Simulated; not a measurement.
Functionals compared on a slab of composition Te2W (6 atoms a cell, 4.2 Å from the lowest to the highest atom), a constructed model, named by its composition alone, at the in-plane lattice given, in the program (plane waves, PAW). The structure was relaxed with PBE; the other rows are single points on it. Cutoff 420 eV (500 eV for r2SCAN).

End structure:

```xyz
6
Lattice="3.4960 0.0000 0.0000 0.0000 6.2820 0.0000 0.0000 0.0000 21.5000" Properties=species:S:1:pos:R:3 pbc="T T T"
Te     1.7480     5.0350     7.9751
Te     0.0000     1.8451     8.5903
W      0.0000     5.6503     9.9695
W      1.7480     3.4138    10.1774
Te     1.7480     0.9371    11.5566
Te     0.0000     4.0291    12.1718
```

Model: 6-atom slab, 9x5x1 mesh, Fermi-Dirac 0.1 eV, dipole correction, all atoms relaxed; symmetry of the start imposed; no spin, no spin-orbit, no U. These notes are the PBE run's.

```csv
functional,work function of the top face (eV),rough cost of the single point
PBE,4.42,–
r2SCAN,…,very roughly 70 core-seconds
```

**Question.** Complete the blanks.

**Answer.** 
- r2SCAN, work function of the top face (eV): 4.56

The program is a first-principles code.
